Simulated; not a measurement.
Consider S vacancy in MgS (Fm-3m), charge state +2. Level of theory: PBE, PAW (plane waves to 420 eV).

Settings: 64 host sites, the relaxed PBE lattice, the Γ point alone, smearing 0.01 eV, spin-restricted, no image-charge correction. Energies are static. The charge state is imposed; whether it is stable for some Fermi level was not computed. Forms of the defect that were not tried may lie lower.

Image 4 of the converged band (one S atom jumps into the vacancy from a nearby S site), 1.04 eV above the start, with the true forces in eV/Å:

```xyz
63
Lattice="10.459 0.000 0.000 0.000 10.459 0.000 0.000 0.000 10.459" Properties=species:S:1:pos:R:3:forces:R:3 pbc="T T T"
Mg     0.004    -0.115    -0.121    0.1414    0.0075    0.0115
Mg    -0.049     0.014     5.169   -0.0003    0.0005   -0.0101
Mg    -0.050     5.175     0.009    0.0015   -0.0107    0.0000
Mg    -0.023     5.240     5.234   -0.0008   -0.0058   -0.0032
Mg     5.221    -0.109    -0.114   -0.1523    0.0021    0.0008
Mg     5.261     0.013     5.172    0.0016    0.0016   -0.0126
Mg     5.262     5.177     0.007    0.0003   -0.0136    0.0027
Mg     5.237     5.240     5.234   -0.0026   -0.0061   -0.0064
S      2.609    -0.040     5.206   -0.0058   -0.0105    0.0075
S      2.607     5.211    -0.045    0.0011    0.0063   -0.0121
S      2.607     5.277     5.272    0.0001   -0.0091   -0.0081
S      7.841    -0.016    -0.021   -0.0078   -0.0202   -0.0201
S      7.834     0.002     5.133    0.0007   -0.0147   -0.0050
S      7.835     5.138    -0.002   -0.0027   -0.0034   -0.0167
S      7.836     5.244     5.239    0.0023    0.0023    0.0022
Mg    -0.025     2.606     2.600    0.0084   -0.0127   -0.0093
Mg    -0.044     2.659     7.835    0.0107   -0.0304   -0.0011
Mg    -0.044     7.841     2.652    0.0108   -0.0019   -0.0278
Mg    -0.154     7.940     7.935   -0.1435   -0.0603   -0.0594
Mg     5.236     2.605     2.601   -0.0036   -0.0078   -0.0117
Mg     5.256     2.657     7.835   -0.0080   -0.0283   -0.0010
Mg     5.256     7.841     2.652   -0.0071   -0.0033   -0.0268
Mg     5.380     7.934     7.927    0.1225   -0.0545   -0.0527
S      2.607     2.575     2.570   -0.0038   -0.0017   -0.0040
S      2.607     2.635     7.857   -0.0005   -0.0267   -0.0332
S      2.608     7.863     2.630   -0.0037   -0.0360   -0.0255
S      2.588     9.609     9.605    0.0230    0.7948    0.7939
S      7.836     2.609     2.603   -0.0015   -0.0028   -0.0033
S      7.835     2.697     7.834    0.0012   -0.0246   -0.0110
S      7.835     7.838     2.692    0.0014   -0.0070   -0.0239
S      7.841     7.848     7.843   -0.0052   -0.0190   -0.0171
Mg     2.606     0.004     2.716    0.0008   -0.0161   -0.0570
Mg     2.604     0.262     7.575    0.0060   -0.0628    0.0441
Mg     2.607     5.184     2.656   -0.0005    0.0041   -0.0187
Mg     2.607     5.061     7.825   -0.0019   -0.0530   -0.0209
Mg     7.837     0.003     2.550    0.0006   -0.0022   -0.0116
Mg     7.834     0.070     7.782    0.0009   -0.0042    0.0160
Mg     7.836     5.217     2.622   -0.0007   -0.0084   -0.0043
Mg     7.838     5.272     7.846   -0.0015   -0.0373    0.0005
S      0.073    -0.020     2.521   -0.0110   -0.0059    0.0260
S     -0.092     0.047     7.751    0.0374   -0.0700   -0.0203
S      0.018     5.228     2.622   -0.0101    0.0036   -0.0078
S      0.082     5.339     7.855    0.0141   -0.0030   -0.0119
S      5.140    -0.019     2.520    0.0098   -0.0094    0.0240
S      5.297     0.040     7.759   -0.0323   -0.0599   -0.0278
S      5.195     5.228     2.620    0.0125    0.0033   -0.0034
S      5.131     5.339     7.856   -0.0092   -0.0029   -0.0125
Mg     2.607     2.722    -0.003   -0.0005   -0.0579   -0.0125
Mg     2.606     2.662     5.178    0.0000   -0.0212    0.0045
Mg     2.611     7.579     0.257    0.0006    0.0475   -0.0643
Mg     2.607     7.830     5.056    0.0002   -0.0201   -0.0533
Mg     7.837     2.555    -0.003   -0.0004   -0.0123    0.0004
Mg     7.836     2.627     5.212    0.0005   -0.0029   -0.0107
Mg     7.835     7.788     0.066    0.0034    0.0136   -0.0078
Mg     7.839     7.851     5.266   -0.0034   -0.0009   -0.0358
S      0.074     2.526    -0.024   -0.0122    0.0273   -0.0107
S      0.018     2.626     5.221   -0.0106   -0.0025    0.0071
S     -0.091     7.756     0.041    0.0353   -0.0175   -0.0694
S      0.083     7.862     5.335    0.0144   -0.0147   -0.0072
S      5.140     2.525    -0.024    0.0107    0.0236   -0.0097
S      5.195     2.626     5.223    0.0117   -0.0051    0.0036
S      5.298     7.764     0.034   -0.0310   -0.0261   -0.0599
S      5.132     7.860     5.334   -0.0113   -0.0104   -0.0049
```
